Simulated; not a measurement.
Si (I4_1/amd), PBEsol with spin-orbit coupling, rigid bands run with an electronic-structure code: Condition of this run: uniaxial stress zz = -2 GPa (compression positive) (the target of the relaxation). band gap 0.35 eV, N_c = 2.04e19 cm⁻³ and N_v = 1.06e19 cm⁻³ at 300 K, conductivity masses along z (a = (0.00, 2.70, 2.76) Å; b = (2.70, 0.00, 2.76) Å; c = (2.70, 2.70, 0.00) Å) of 0.211 mₑ (electrons) and 0.332 mₑ (holes). Take k_BT = 0.02585 eV.

Question: What built-in voltage has an abrupt junction with N_A = 1e17 and N_D = 1e17 cm⁻³, all dopants ionised?

Answer: V_bi = E_g/e − (k_BT/e) ln(N_c N_v/(N_A N_D)) = 0.35 − 0.02585 × 9.98 = 0.09 V. It follows the computed gap one for one.

Question: A film of it is 8 nm thick, with its normal along the direction named. Estimate the confinement energies in an infinite well.

Answer: ħ²π²/(2m t²) = 0.376 eV·nm²/(m/mₑ × t²) gives 27.8 meV for electrons and 17.7 meV for holes, so the gap would widen to about 0.40 eV. Finite barriers and nonparabolic bands lower this, and with several valleys or bands at the same edge the heaviest mass along the normal sets the lowest level, not this average. Stress along z splits silicon's valleys, so a heavier valley that lies higher need not set it.

Question: Find the intrinsic carrier density and the intrinsic Fermi level.

Answer: n_i = √(N_c N_v) exp(−E_g/2k_BT) = 1.47e19 × exp(−6.77) = 1.7e16 cm⁻³. The level lies (k_BT/2) ln(N_v/N_c) = -8 meV from mid-gap (positive towards the conduction band). Each 0.1 eV added to the gap lowers n_i by a factor of 6.9.

PBEsol strongly underestimates silicon's gap, so the built-in voltage here is far too low and the intrinsic density far too high for real silicon. Rigid, parabolic bands with the computed gap; masses take one relaxation time for all states.
